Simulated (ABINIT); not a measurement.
# A self-consistent single point of a (100) slab of CsPbI2Br (cut from a parent of space group no. 123; 5 atoms in the cell) with ABINIT

Computed with PBE, norm-conserving pseudopotentials (PseudoDojo nc-sr-05 PBE standard) (plane waves; ABINIT).

This input was run:

```
# CsPbBrI2, PseudoDojo nc-sr-05 PBE standard
pp_dirpath "./"
pseudos "Cs.upf, Pb.upf, I.upf, Br.upf"
acell 12.0475709623 11.2669628948 36.2594979615
rprim
         1.0000000000    0.0000000000    0.0000000000
         0.0000000000    1.0000000000    0.0000000000
         0.0000000000    0.0000000000    1.0000000000
natom 5
ntypat 4
znucl 55 82 53 35
typat 1 2 3 3 4
xcart
         3.1876500000    2.9811100000    8.0000045118
         0.0000000000    0.0000000000   11.1876954882
         3.1876500000    0.0000000000   11.1876954882
         0.0000000000    0.0000000000    8.0000045118
         0.0000000000    2.9811100000   11.1876954882
      Angstrom
ecut 70 Ry
occopt 3
tsmear 0.00367493
nband 29
kptopt 1
ngkpt 3 3 1
nshiftk 1
shiftk 0 0 0
nstep 60
tolvrs 1.0e-08
diemac 10
prtwf 0
prtden 0
enunit 2
```

The program printed (abridged):

```
 Symmetries : space group Pm m 2 (# 25); Bravais oP (primitive ortho.)

 -outvars: echo values of preprocessed input variables --------
            acell      1.2047570962E+01  1.1266962895E+01  3.6259497962E+01 Bohr
           diemac      1.00000000E+01
             ecut      3.50000000E+01 Hartree
           enunit           2
              ixc     -101130
         kptrlatt        3    0    0      0    3    0      0    0    1
          kptrlen      3.38008887E+01
            natom           5
            nband          29
            ngfft          72      64     200
             nkpt           4
            nstep          60
             nsym           4
           ntypat           4
           occopt           3
          spgroup          25
           tolvrs      1.00000000E-08
           tsmear      3.67493000E-03 Hartree
            typat      1  2  3  3  4
             xred      5.0000000219E-01  5.0000000218E-01  4.1693400182E-01
                       2.1865752542E-09  2.1839708930E-09  5.8306600255E-01
                       5.0000000219E-01  2.1839708930E-09  5.8306600255E-01
                       2.1865752542E-09  2.1839708930E-09  4.1693400182E-01
                       2.1865752542E-09  5.0000000218E-01  5.8306600255E-01
            znucl       55.00000   82.00000   53.00000   35.00000

== DATASET  1 ==================================================================

 Real(R)+Recip(G) space primitive vectors, cartesian coordinates (Bohr,Bohr^-1):
 R(1)= 12.0475710  0.0000000  0.0000000  G(1)=  0.0830043  0.0000000  0.0000000
 R(2)=  0.0000000 11.2669629  0.0000000  G(2)=  0.0000000  0.0887551  0.0000000
 R(3)=  0.0000000  0.0000000 36.2594980  G(3)=  0.0000000  0.0000000  0.0275790
 Unit cell volume ucvol=  4.9218474E+03 bohr^3
 Angles (23,13,12)=  9.00000000E+01  9.00000000E+01  9.00000000E+01 degrees

 getcut: wavevector=  0.0000  0.0000  0.0000  ngfft=  72  64 200
         ecut(hartree)=     35.000   => boxcut(ratio)=   2.07114

12 -101130 3 -1 2414                          pspcod,pspxc,lmax,lloc,mmax
     nproj     2     2     2     2

12 -101130 3 -1 1692                          pspcod,pspxc,lmax,lloc,mmax
     nproj     3     2     2     1

12 -101130 3 -1 1188                          pspcod,pspxc,lmax,lloc,mmax
     nproj     2     2     2     2

12 -101130 2 -1 1098                          pspcod,pspxc,lmax,lloc,mmax
     nproj     2     2     2     0

   4.79012926E+03                                ecore*ucvol(ha*bohr**3)

_setup2: Arith. and geom. avg. npw (full set) are   48653.667   48653.621

--- !BeginCycle
solver: {iscf: 7, nstep: 60, nline: 4, wfoptalg: 0, }
tolerances: {tolvrs: 1.00E-08, }
...

     iter   Etot(hartree)      deltaE(h)  residm     vres2
 ETOT  1  -131.78722889843    -1.318E+02 5.149E-01 1.179E+04
 ETOT  2  -134.29180165280    -2.505E+00 1.226E-02 1.568E+04
 ETOT  3  -134.94993955817    -6.581E-01 4.489E-03 2.898E+03
 ETOT  4  -134.98353064962    -3.359E-02 1.553E-03 2.317E+03
 ETOT  5  -135.01372977635    -3.020E-02 8.753E-04 1.722E+03
 ETOT  6  -135.04911901067    -3.539E-02 1.887E-03 6.872E+02
   [... 40 lines left out ...]
 ETOT 47  -135.06022340778    -1.285E-11 3.381E-05 3.710E-08
 ETOT 48  -135.06022340775     2.390E-11 4.546E-05 4.162E-08
 ETOT 49  -135.06022340777    -1.458E-11 4.160E-05 1.768E-08
 ETOT 50  -135.06022340777     5.684E-13 5.524E-05 1.333E-08
 ETOT 51  -135.06022340779    -1.683E-11 4.987E-05 1.309E-09

 At SCF step   51       vres2   =  1.31E-09 < tolvrs=  1.00E-08 =>converged.

 Cartesian components of stress tensor (hartree/bohr^3)
  sigma(1 1)=  8.38565189E-06  sigma(3 2)=  0.00000000E+00
  sigma(2 2)=  8.10848856E-06  sigma(3 1)=  0.00000000E+00
  sigma(3 3)=  1.21618681E-05  sigma(2 1)=  0.00000000E+00

 ----iterations are completed or convergence reached----

 reduced coordinates (array xred) for    5 atoms
       0.500000002187      0.500000002184      0.416934001822
       0.000000002187      0.000000002184      0.583066002548
       0.500000002187      0.000000002184      0.583066002548
       0.000000002187      0.000000002184      0.416934001822
       0.000000002187      0.500000002184      0.583066002548
 cartesian forces (eV/Angstrom) at end:
    1     -0.00000000000000    -0.00000000000000     0.45009519185577
    2     -0.00000000000000    -0.00000000000000    -0.35976116165615
    3     -0.00000000000000    -0.00000000000000    -0.08278302269247
    4     -0.00000000000000    -0.00000000000000     0.04850138523444
    5     -0.00000000000000    -0.00000000000000    -0.05605239274159
 frms,max,avg= 1.5151701E-01 4.5009519E-01   0.000E+00  0.000E+00 -3.398E-07 e/A
 length scales= 12.047570962300 11.266962894800 36.259497961500 bohr
              =  6.375299972120  5.962219973957 19.187699916141 angstroms
 Fermi (or HOMO) energy (hartree) =  -0.06902   Average Vxc (hartree)=  -0.10916
 Eigenvalues (hartree) for nkpt=   4  k points:
 kpt#   1, nband= 29, wtk=  0.11111, kpt=  0.0000  0.0000  0.0000 (reduced coord)
  -0.90293   -0.71070   -0.70879   -0.70864   -0.70814   -0.70591   -0.60010   -0.52595
  -0.51569   -0.41745   -0.41617   -0.41597   -0.35578   -0.22626   -0.21522   -0.18600
  -0.15160   -0.14916   -0.14726   -0.14273   -0.13884   -0.13253    0.00197    0.00795
   0.04877    0.05542    0.07423    0.08005    0.08074
      occupation numbers for kpt#   1
   2.00000    2.00000    2.00000    2.00000    2.00000    2.00000    2.00000    2.00000
   2.00000    2.00000    2.00000    2.00000    2.00000    2.00000    2.00000    2.00000
   2.00000    2.00000    2.00000    2.00000    2.00000    2.00000    0.00000    0.00000
   0.00000    0.00000    0.00000    0.00000    0.00000
 prteigrs : prtvol=0 or 1, do not print more k-points.

 Fermi (or HOMO) energy (eV) =  -1.87813   Average Vxc (eV)=  -2.97049
 Eigenvalues (   eV  ) for nkpt=   4  k points:
 kpt#   1, nband= 29, wtk=  0.11111, kpt=  0.0000  0.0000  0.0000 (reduced coord)
 -24.56996  -19.33909  -19.28711  -19.28315  -19.26937  -19.20890  -16.32959  -14.31177
 -14.03266  -11.35926  -11.32445  -11.31909   -9.68115   -6.15687   -5.85638   -5.06122
  -4.12512   -4.05889   -4.00726   -3.88393   -3.77797   -3.60626    0.05373    0.21620
   1.32718    1.50808    2.01998    2.17817    2.19701
 prteigrs : prtvol=0 or 1, do not print more k-points.

--- !EnergyTerms
comment             : Components of total free energy in Hartree
kinetic             :  5.03408214559149E+01
hartree             :  1.64921582781466E+02
xc                  : -3.94915592419943E+01
Ewald energy        :  6.07109661705722E+01
psp_core            :  9.73238071244019E-01
local_psp           : -3.71508165959086E+02
non_local_psp       : -1.00710665917056E+00
internal            : -1.35060223381053E+02
'-kT*entropy'       : -2.67319191378341E-08
total_energy        : -1.35060223407785E+02
total_energy_eV     : -3.67517558336660E+03
band_energy         : -1.82829894563031E+01
...

-Cartesian components of stress tensor (GPa)         [Pressure= -2.8103E-01 GPa]
- sigma(1 1)=  2.46714355E-01  sigma(3 2)=  0.00000000E+00
- sigma(2 2)=  2.38559930E-01  sigma(3 1)=  0.00000000E+00
- sigma(3 3)=  3.57814454E-01  sigma(2 1)=  0.00000000E+00

 Calculation completed.
```

The run converged in 51 iterations.

The starting cell comes from a database of computed structures (which also holds hypothetical and non-ambient phases and stackings), without a prior relaxation at this level. The slab is cut from that crystal, and its faces are unrelaxed. Spin polarisation is off, though cut faces can carry moments; a gap of a slab can lie between surface states. The two faces of this cut differ, and no dipole correction was used.

Cost on one core of a shared machine: roughly 30 min.
